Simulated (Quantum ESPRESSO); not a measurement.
## A self-consistent single point of VH₂ (Fm-3m, 3 atoms in the cell) with Quantum ESPRESSO

Method: PBEsol, SSSP 1.1.2 efficiency (PBE) pseudopotentials (plane waves; Quantum ESPRESSO).

The input file:

```fortran
&control
   calculation = 'scf',
   prefix = 'vh2',
   outdir = './out',
   pseudo_dir = './',
   tprnfor = .true.,
   tstress = .true.,
/
&system
   ibrav = 2,
   celldm(1) = 8.071020278,
   nat = 3,
   ntyp = 2,
   ecutwfc = 55,
   ecutrho = 440,
   occupations = 'smearing',
   smearing = 'cold',
   degauss = 0.0073499,
   nspin = 2,
   starting_magnetization(1) = 0.154,
   input_dft = 'pbesol',
/
&electrons
   conv_thr = 1e-10,
   mixing_beta = 0.5,
/
ATOMIC_SPECIES
V     50.9415  v_pbe_v1.4.uspp.F.UPF
H      1.0080  H.pbe-rrkjus_psl.1.0.0.UPF
ATOMIC_POSITIONS crystal
V     0.000000000    0.000000000    0.000000000
H     0.250000000    0.250000000    0.250000000
H     0.750000000    0.750000000    0.750000000
K_POINTS automatic
11 11 11  0 0 0
```

Output (repeated stretches shortened):

```
     G-vector sticks info
     --------------------
     sticks:   dense  smooth     PW     G-vecs:    dense   smooth      PW
     Sum         979     499    163                20395     7343    1363

     bravais-lattice index     =            2
     lattice parameter (alat)  =       8.0710  a.u.
     unit-cell volume          =     131.4393 (a.u.)^3
     number of atoms/cell      =            3
     number of atomic types    =            2
     number of electrons       =        15.00
     number of Kohn-Sham states=           12
     kinetic-energy cutoff     =      55.0000  Ry
     charge density cutoff     =     440.0000  Ry
     scf convergence threshold =      1.0E-10
     mixing beta               =       0.5000
     number of iterations used =            8  plain     mixing
     Exchange-correlation= PBESOL
                           (   1   4  10   8   0   0   0)

     crystal axes: (cart. coord. in units of alat)
               a(1) = (  -0.500000   0.000000   0.500000 )
               a(2) = (   0.000000   0.500000   0.500000 )
               a(3) = (  -0.500000   0.500000   0.000000 )

     reciprocal axes: (cart. coord. in units 2 pi/alat)
               b(1) = ( -1.000000 -1.000000  1.000000 )
               b(2) = (  1.000000  1.000000  1.000000 )
               b(3) = ( -1.000000  1.000000 -1.000000 )

     ./v_pbe_v1.4.uspp.F.UPF
     Pseudo is Ultrasoft + core correction, Zval = 13.0
     Using radial grid of  853 points,  6 beta functions with:
     Q(r) pseudized with  8 coefficients,  rinner =    1.100   1.100   1.100
                                                       1.100   1.100

     ./H.pbe-rrkjus_psl.1.0.0.UPF
     Pseudo is Ultrasoft, Zval =  1.0
     Using radial grid of  929 points,  2 beta functions with:
     Q(r) pseudized with 0 coefficients

     atomic species   valence    mass     pseudopotential
     V                13.00    50.94150     V ( 1.00)
     H                 1.00     1.00800     H ( 1.00)

     Starting magnetic structure
     atomic species   magnetization
     V               0.154
     H               0.000

     48 Sym. Ops., with inversion, found

   Cartesian axes

     site n.     atom                  positions (alat units)
         1        V      tau(   1) = (   0.0000000   0.0000000   0.0000000  )
         2        H      tau(   2) = (  -0.2500000   0.2500000   0.2500000  )
         3        H      tau(   3) = (  -0.7500000   0.7500000   0.7500000  )

     number of k points=    56  Marzari-Vanderbilt smearing, width (Ry)=  0.0073
                       cart. coord. in units 2pi/alat
        k(    1) = (   0.0000000   0.0000000   0.0000000), wk =   0.0007513
        k(    2) = (  -0.0909091   0.0909091  -0.0909091), wk =   0.0060105
        k(    3) = (  -0.1818182   0.1818182  -0.1818182), wk =   0.0060105
   [... 53 lines left out ...]

     Dense  grid:    20395 G-vectors     FFT dimensions: (  40,  40,  40)

     Smooth grid:     7343 G-vectors     FFT dimensions: (  27,  27,  27)

     Initial potential from superposition of free atoms

     starting charge      14.9988, renormalised to      15.0000

     negative rho (up, down):  2.596E-04 1.894E-04

     Self-consistent Calculation

     iteration #  1     ecut=    55.00 Ry     beta= 0.50
     Davidson diagonalization with overlap
     ethr =  1.00E-02,  avg # of iterations =  3.8

     negative rho (up, down):  2.255E-04 4.036E-04

     total energy              =    -147.18026530 Ry
     estimated scf accuracy    <       0.17169617 Ry

     total magnetization       =     1.11 Bohr mag/cell
     absolute magnetization    =     1.15 Bohr mag/cell

     iteration #  2     ecut=    55.00 Ry     beta= 0.50
     Davidson diagonalization with overlap
     ethr =  1.14E-03,  avg # of iterations =  2.2

     negative rho (up, down):  1.797E-04 5.877E-04

     total energy              =    -147.21742489 Ry
     estimated scf accuracy    <       0.03530264 Ry

     total magnetization       =     1.13 Bohr mag/cell
     absolute magnetization    =     1.19 Bohr mag/cell

     iteration #  3     ecut=    55.00 Ry     beta= 0.50
     Davidson diagonalization with overlap
     ethr =  2.35E-04,  avg # of iterations =  2.2

     negative rho (up, down):  1.541E-04 8.949E-04

     total energy              =    -147.22751456 Ry
     estimated scf accuracy    <       0.00591954 Ry

     total magnetization       =     0.94 Bohr mag/cell
     absolute magnetization    =     0.99 Bohr mag/cell

   [... 12 blocks of this kind left out ...]

     iteration # 16     ecut=    55.00 Ry     beta= 0.50
     Davidson diagonalization with overlap
     ethr =  4.48E-11,  avg # of iterations =  2.1

     negative rho (up, down):  2.608E-04 2.608E-04

     total energy              =    -147.23573077 Ry
     estimated scf accuracy    <          2.3E-09 Ry

     total magnetization       =     0.00 Bohr mag/cell
     absolute magnetization    =     0.00 Bohr mag/cell

     iteration # 17     ecut=    55.00 Ry     beta= 0.50
     Davidson diagonalization with overlap
     ethr =  1.55E-11,  avg # of iterations =  2.5

     negative rho (up, down):  2.608E-04 2.608E-04

     Magnetic moment per site  (integrated on atomic sphere of radius R)
     atom   1 (R=0.179)  charge=  9.4351  magn=  0.0001
     atom   2 (R=0.179)  charge=  1.1550  magn= -0.0000
     atom   3 (R=0.179)  charge=  1.1550  magn= -0.0000

     End of self-consistent calculation

     Number of k-points >= 100: set verbosity='high' to print the bands.

     the Fermi energy is    13.0284 ev

!    total energy              =    -147.23573081 Ry
     estimated scf accuracy    <          2.0E-11 Ry
     smearing contrib. (-TS)   =      -0.00022560 Ry
     internal energy E=F+TS    =    -147.23550521 Ry

     The total energy is F=E-TS. E is the sum of the following terms:
     one-electron contribution =     -58.03081697 Ry
     hartree contribution      =      34.23616752 Ry
     xc contribution           =     -20.86503234 Ry
     ewald contribution        =    -102.57582342 Ry

     total magnetization       =     0.00 Bohr mag/cell
     absolute magnetization    =     0.00 Bohr mag/cell

     convergence has been achieved in  17 iterations

     negative rho (up, down):  2.608E-04 2.608E-04

     Forces acting on atoms (cartesian axes, Ry/au):

     atom    1 type  1   force =     0.00000000    0.00000000    0.00000000
   [... zero for the other atoms too ...]

     Total force =     0.000000     Total SCF correction =     0.000000

     negative rho (up, down):  2.608E-04 2.608E-04
          total   stress  (Ry/bohr**3)                   (kbar)     P=     -126.15
  -0.00085756   0.00000000  -0.00000000         -126.15        0.00       -0.00
   0.00000000  -0.00085756   0.00000000            0.00     -126.15        0.00
  -0.00000000   0.00000000  -0.00085756           -0.00        0.00     -126.15

   JOB DONE.
```

The run converged in 17 iterations.

The starting cell comes from a database of published, mostly measured structures (it also holds non-ambient and calculated ones), without a prior relaxation at this level. The starting moments vanished: the run ended non-magnetic, which need not be the lowest state. With a pressure of about -13 GPa the cell is away from its equilibrium volume at this level.

Cost on one core of a shared machine: roughly 30 s.
